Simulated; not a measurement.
Start from Sn in the diamond structure (space group Fd-3m, No. 227).

```xyz
2
Lattice="0.0000 3.2834 3.2834 3.2834 0.0000 3.2834 3.2834 3.2834 0.0000" Properties=species:S:1:pos:R:3 pbc="T T T"
Sn     1.6417     1.6417     1.6417
Sn     0.0000     0.0000     0.0000
```

Method: r2SCAN (plane waves to 500 eV, PAW, no spin-orbit coupling).

Base values:

| Property | Value |
|---|---|
| Gap character | absent |
| Band gap | zero |
| Volume per atom | 35.40 Å³ |

Perturbation: a hydrostatic pressure of 30 GPa.

Q: What happens to the gap character, band gap and volume per atom?

A: The gap character changes from absent to indirect, Γ → Γ–X (79 % along); the band gap changes from zero to 0.23 eV; the volume per atom falls by 9.78 Å³, from 35.40 Å³ to 25.62 Å³.

Load acts through the strain it causes; cell and atoms are relaxed under it. Whether these cells are dynamically stable was not tested. Real tin leaves the diamond structure for denser, metallic phases far below 30 GPa; those were not computed, so the compressed cell is hypothetical. Its small gap is also uncertain: spin-orbit coupling, left out here, raises tin's valence-band top at Γ by an amount comparable to this gap and could close it. The zero gap without pressure is real: diamond-structure tin (α-Sn) is a zero-gap semimetal, whose filled and empty bands touch at Γ by symmetry.

The program is an electronic-structure code.
